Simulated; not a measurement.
**A self-consistent single point of CuPd3 (I4/mmm, 4 atoms in the cell) with the unnamed code**

Computed with PBEsol, PAW files made with PBE (plane waves; the unnamed code).

The input file:

Unnamed-code input:
```yaml
crystal:
  lattice:
    - [-1.92513500, 1.92513500, 3.95286700]
    - [1.92513500, -1.92513500, 3.95286700]
    - [1.92513500, 1.92513500, -3.95286700]
  atoms:
    - { symbol: Cu, position: [0.00000000, 0.00000000, 0.00000000] }
    - { symbol: Pd, position: [0.75000000, 0.25000000, 0.50000000] }
    - { symbol: Pd, position: [0.25000000, 0.75000000, 0.50000000] }
    - { symbol: Pd, position: [0.50000000, 0.50000000, 0.00000000] }
kpoints:
  mp_grid: { grid: [10, 10, 10] }
hamiltonian:
  xc: pbesol
  pseudopotentials: { paw: { folder: ./paw }, kind: paw }
scf:
  occupations: { method: fermi_dirac, width: 0.01 Ry }
output:
  forces: true
  eigenvalues: true
  stress: true
```

The program printed (abridged):

```
WARN basis.ecutwfc = 420 eV, the default
Pseudopotentials: kind: paw
Pseudopotential: Cu, paw, valence charge 19
Pseudopotential: Pd, paw, valence charge 18
Crystal: 4 atoms, lattice volume = 58.600 Å³
Basis set: ecut = 420 eV, 1153 PW (Γ), exchange–correlation on 72×72×72 points (8 copies of the dense FFT grid, shifted against one another)
Bands: 44, of which v1, the nominal top of the filled ones, is band 37 counted from 1 (36 counted from 0)
Symmetry: 16 space group operations
Space group: I4/mmm (ITA 139), of the structure as read, at distance tolerance 3.9e-5 Å
k-points: 102 of 1000
PAW frozen core: Cu, regenerated for the run's functional, and the local potential with it
PAW frozen core: Pd, regenerated for the run's functional, and the local potential with it
Initial density: superposition of atomic densities (chi_scale 0.1, normalization cell, long waves kept (reshape's long-wave potential 0.00 eV rms))
Initial wavefunctions: pseudopotential atomic-orbital guess
Eigensolver: davidson
Functional: x = pbesol(κ = 0.804, μ = 0.12345679012345678), c = pbesol(β = 0.046)
SCF iter   1: F=—  HF=-27315.899731 eV  |F-HF|=—  |Δ(HF+E_count)|=         —  Δρ=2.08e-1  dr2=3.21e1  ethr=3.10e-3  ⟨swp⟩=5.3  Hψ=14096  notcnv=0  defer=4
all-band conjugate gradients solve this SCF's bands
preconditioner: auto → Kerker (q_TF=auto, 2.830 Å⁻¹)
SCF iter   2: F=—  HF=-27310.619390 eV  |F-HF|=—  |Δ(HF+E_count)|=    5.28e0  Δρ=9.11e-2  dr2=6.73e0  ethr=3.10e-3  ⟨swp⟩=2.3  Hψ=8940  notcnv=0  defer=43
SCF iter   3: F=—  HF=-27309.219619 eV  |F-HF|=—  |Δ(HF+E_count)|=    1.40e0  Δρ=2.21e-2  dr2=3.65e-1  ethr=3.10e-3  ⟨swp⟩=2.1  Hψ=7954  notcnv=0  defer=66
SCF iter   4: F=—  HF=-27309.181732 eV  |F-HF|=—  |Δ(HF+E_count)|=   3.79e-2  Δρ=2.43e-2  dr2=1.87e-1  ethr=5.01e-4  ⟨swp⟩=2.0  Hψ=6798  notcnv=0  defer=84
SCF iter   5: F=—  HF=-27309.159798 eV  |F-HF|=—  |Δ(HF+E_count)|=   2.19e-2  Δρ=5.91e-3  dr2=1.40e-2  ethr=2.56e-4  ⟨swp⟩=2.0  Hψ=5630  notcnv=0  defer=84
SCF iter   6: F=—  HF=-27309.160080 eV  |F-HF|=—  |Δ(HF+E_count)|=   2.83e-4  Δρ=3.49e-3  dr2=6.01e-3  ethr=1.92e-5  ⟨swp⟩=2.7  Hψ=8298  notcnv=0  defer=84
SCF iter   7: F=—  HF=-27309.160182 eV  |F-HF|=—  |Δ(HF+E_count)|=   1.02e-4  Δρ=9.22e-4  dr2=6.93e-4  ethr=8.23e-6  ⟨swp⟩=1.0  Hψ=4399  notcnv=0  defer=84
SCF iter   8: F=—  HF=-27309.160073 eV  |F-HF|=—  |Δ(HF+E_count)|=   1.09e-4  Δρ=1.52e-4  dr2=1.63e-5  ethr=9.49e-7  ⟨swp⟩=1.6  Hψ=5046  notcnv=0  defer=84
SCF iter   9: F=—  HF=-27309.160071 eV  |F-HF|=—  |Δ(HF+E_count)|=   2.11e-6  Δρ=5.13e-5  dr2=1.87e-6  ethr=2.23e-8  ⟨swp⟩=2.3  Hψ=6379  notcnv=0  defer=84
SCF iter  10: F=-27309.160071 eV  HF=-27309.160071 eV  |F-HF|=6.17e-8  |Δ(HF+E_count)|=   2.46e-7  Δρ=1.14e-5  dr2=8.14e-8  ethr=1.37e-10  ⟨swp⟩=7.0  Hψ=18677  notcnv=0
SCF 1 converged in 10 iterations: F = -27309.160071 eV  dr2 = 8.14e-8
SCF converged after 10 iterations
Free energy (F): -27309.160071 eV
Harris-Foulkes:  -27309.160071 eV  (|F-HF|=6.17e-8)
Internal energy: -27308.882294 eV  (E = F + TS)
E sigma→0 (E₀):  -27309.021182 eV
Entropy (-TS):   -0.277777 eV (-69.444 meV/atom)
Fermi energy:    17.659186 eV
--- Per-component energies (eV) ---
  E_band       = -847.571408
  E_kinetic    = 1602.822869
  E_local      = -10378.059442  (includes V_loc(G=0)·N_el)
  E_nonlocal   = 2011.686539
  E_hartree    = 4273.864475
  E_xc         = -479.936181
  E_vxc        = -610.873174  (∫ρ·V_xc dr)
  E_paw        = -13015.010615  (= ΣΔE_a)
  E_vpaw       = -2020.875479  (= ΣTr[D̂ρ^β])
  E_aug_tail   = 0.001648  (compensation charges beyond the density's cutoff)
  E_ewald      = -11325.365365
  E_core_change = 1.113778  (= ΣΔE_core)
  E_smearing   = -0.277777  (= −TS)
  E_closure    = -0.000000  (closes the sum)
  Σ components = -27309.160071   (vs F -27309.160071, Δ=0.00e0)
--- Forces (eV/Å), atoms counted from 1 ---
  atom   1  Cu     0.00000000     0.00000000    -0.00000000
   [... zero for the other atoms too ...]
  max |Σ_I F_I| component: 1.21e-17 eV/Å
--- Stress (GPa, compression-positive) ---
       -8.754571       0.000000      -0.000000
        0.000000      -8.754571       0.000000
       -0.000000       0.000000      -9.959835
  P = ⅓ Tr σ = -9.1563 GPa (-91.563 kbar)
  The stress holds the Pulay correction. Without it, at fixed plane waves, as pw.x and ABINIT print it: P = -9.2095 GPa
--- Band table (eV; the first three rows and the last of 102) ---
  k-point 0: bands = ["-93.7928", "-66.3377", "-66.2854", "-66.2773", "-51.3335", "-51.3178", "-51.3178", "-32.1876", "-32.1677", "-32.1677", "-32.0601", "-32.0601", "-31.9871", "-31.9241", "-31.9241", "-31.9067", "10.2805", "12.6725", "12.9981", [...]
  k-point 1: bands = ["-93.7928", "-66.3352", "-66.2858", "-66.2793", "-51.3335", "-51.3178", "-51.3178", "-32.2030", "-32.1493", "-32.1450", "-32.0714", "-32.0630", "-31.9793", "-31.9454", "-31.9210", "-31.9101", "10.5166", "12.8088", "13.1236", [...]
  k-point 2: bands = ["-93.7928", "-66.3285", "-66.2872", "-66.2846", "-51.3335", "-51.3179", "-51.3178", "-32.2238", "-32.1186", "-32.0950", "-32.0853", "-32.0771", "-31.9944", "-31.9638", "-31.9207", "-31.9143", "11.1831", "13.0747", "13.4754", [...]
  k-point 101: bands = ["-93.7928", "-66.3196", "-66.3036", "-66.2774", "-51.3335", "-51.3178", "-51.3178", "-32.2050", "-32.2050", "-32.0635", "-32.0351", "-31.9989", "-31.9989", "-31.9846", "-31.9475", "-31.9475", "12.1620", "12.4976", "12.8244", [...]
```

The run converged in 10 iterations.

The starting cell comes from a database of computed structures (which also holds hypothetical and non-ambient phases and stackings), without a prior relaxation at this level. Its lattice was rescaled by a random factor within 2.5 % of one. Spin polarisation is off. With a pressure of about -9 GPa the cell is away from its equilibrium volume at this level. The unnamed code's pressure includes its estimate of the finite-basis (Pulay) stress.
